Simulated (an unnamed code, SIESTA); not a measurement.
A SIESTA input for a self-consistent single point of KCrF6 (R-3, 8 atoms in the cell) (DFT, GGA PBEsol+U, numerical atomic orbitals DZP, PseudoDojo PBEsol standard norm-conserving potentials (rewritten from UPF to PSML)):

```
# files in the folder: K.psml Cr.psml F.psml (PseudoDojo PBEsol standard)
SystemName  KCrF6
SystemLabel kcrf6

NumberOfAtoms                8
NumberOfSpecies              3
%block ChemicalSpeciesLabel
  1 19 K
  2 24 Cr
  3 9 F
%endblock ChemicalSpeciesLabel
LatticeConstant              1.0 Bohr
%block LatticeVectors
     6.896602735    3.981754990    4.474858235
    -6.896602735    3.981754990    4.474858235
     0.000000000   -7.963509980    4.474858235
%endblock LatticeVectors
AtomicCoordinatesFormat      Bohr
%block AtomicCoordinatesAndAtomicSpecies
     0.000000000    0.000000000    0.000000000  1
     0.000000000    0.000000000    6.712287353  2
     2.198154190    1.626108920    4.773107536  3
    -2.198154190   -1.626108920    8.651467169  3
    -2.507328890    1.090602692    4.773107536  3
     2.507328890   -1.090602692    8.651467169  3
     0.309174701   -2.716711612    4.773107536  3
    -0.309174701    2.716711612    8.651467169  3
%endblock AtomicCoordinatesAndAtomicSpecies

XC.functional                GGA
XC.authors                   PBEsol
PAO.BasisSize                DZP
PAO.EnergyShift              0.005 Ry
MeshCutoff                   300 Ry
%block kgrid.MonkhorstPack
    3   0   0  0.0
    0   3   0  0.0
    0   0   3  0.0
%endblock kgrid.MonkhorstPack
OccupationFunction           FD
ElectronicTemperature        0.02 eV
Spin                         polarized
%block DM.InitSpin
  1 +0.00
  2 +3.00
  3 +0.00
  4 +0.00
  5 +0.00
  6 +0.00
  7 +0.00
  8 +0.00
%endblock DM.InitSpin
DFTU.ProjectorGenerationMethod 2
DFTU.CutoffNorm              0.9
DFTU.FirstIteration          true
%block DFTU.proj
  Cr 1
  n=3 2
  8.00 0.00
  0.00 0.00
%endblock DFTU.proj

MaxSCFIterations             150
SCF.Mixer.Method             Pulay
SCF.Mixer.Weight             0.1
SCF.Mixer.History            6
SCF.DM.Tolerance             1.0E-04
Diag.ParallelOverK           true
WriteForces                  true
Charge.Mulliken              end
```

Task: Translate this input to the unnamed code.

Result: One input that does it (others would too):

Unnamed-code input:
```yaml
# KCrF6
crystal:
  lattice:
    - [3.649525, 2.107054, 2.367993]
    - [-3.649525, 2.107054, 2.367993]
    - [0.000000, -4.214108, 2.367993]
  atoms:
    - { symbol: K, position: [0.000000, 0.000000, 0.000000] }
    - { symbol: Cr, position: [0.500000, 0.500000, 0.500000], spin: 3.0 }
    - { symbol: F, position: [0.582980, 0.264250, 0.219420] }
    - { symbol: F, position: [0.417020, 0.735750, 0.780580] }
    - { symbol: F, position: [0.219420, 0.582980, 0.264250] }
    - { symbol: F, position: [0.780580, 0.417020, 0.735750] }
    - { symbol: F, position: [0.264250, 0.219420, 0.582980] }
    - { symbol: F, position: [0.735750, 0.780580, 0.417020] }
kpoints:
  mp_grid: { grid: [3, 3, 3] }
hamiltonian:
  xc: pbesol
  pseudopotentials: { paw: { folder: ./paw }, kind: paw }
  hubbard:
    sites:
      - { species: Cr, l: d, u_eff: 8.0 }
    projectors: ortho-atomic
magnetization:
  spin_polarized: true
scf:
  occupations: { method: fermi_dirac, width: 0.02 }
output:
  forces: true
  eigenvalues: true
  stress: true
```

Basis, cutoffs, solver keys and any potentials are the target program's own. This input uses DFT, PBEsol+U, plane waves, PAW files made with PBE.

The starting cell comes from a database of computed structures (which also holds hypothetical and non-ambient phases and stackings), without a prior relaxation at this level.
